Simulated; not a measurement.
Take CsPbCl3 in the cubic perovskite structure (space group Pm-3m, No. 221) as the base.

```
CELL_PARAMETERS angstrom
      5.73561     0.00000     0.00000
      0.00000     5.73561     0.00000
      0.00000     0.00000     5.73561
ATOMIC_POSITIONS crystal
  Cs 0.00000 0.00000 0.00000
  Pb 0.50000 0.50000 0.50000
  Cl 0.50000 0.00000 0.50000
  Cl 0.00000 0.50000 0.50000
  Cl 0.50000 0.50000 0.00000
```

Level of theory: PBE (PAW; 420 eV plane waves; without spin-orbit coupling).

Strains are applied to the cell and any free atomic positions relax.

One change was made to it. Results:

```tsv
quantity	base	after
valley order (the lowest conduction-band minima on the path, energy above the VBM, named in the base's zone)	R along ⟨111⟩ 2.21 eV; Γ 3.67 eV	R along ⟨111⟩ 1.83 eV; Γ 3.22 eV
width of the top valence band	2.05 eV	2.72 eV
```

Task: Which change produced these results?
A) isotropic strain −2.40 %
B) isotropic strain −1.20 %
C) isotropic strain −3.00 %

Result: C, isotropic strain −3.00 %. For comparison, the valley order in the other runs: isotropic strain −1.20 % gives R along ⟨111⟩ 2.07 eV; Γ 3.50 eV; isotropic strain −2.40 % gives R along ⟨111⟩ 1.91 eV; Γ 3.32 eV.

Spin-orbit coupling, missing from the scalar runs, can matter with Pb. Whether these cells are dynamically stable was not tested. Many cubic perovskites are stable only at high temperature; tilts and polar distortions were not tested. This is not the structure that CsPbCl3 has at room temperature and ambient pressure.
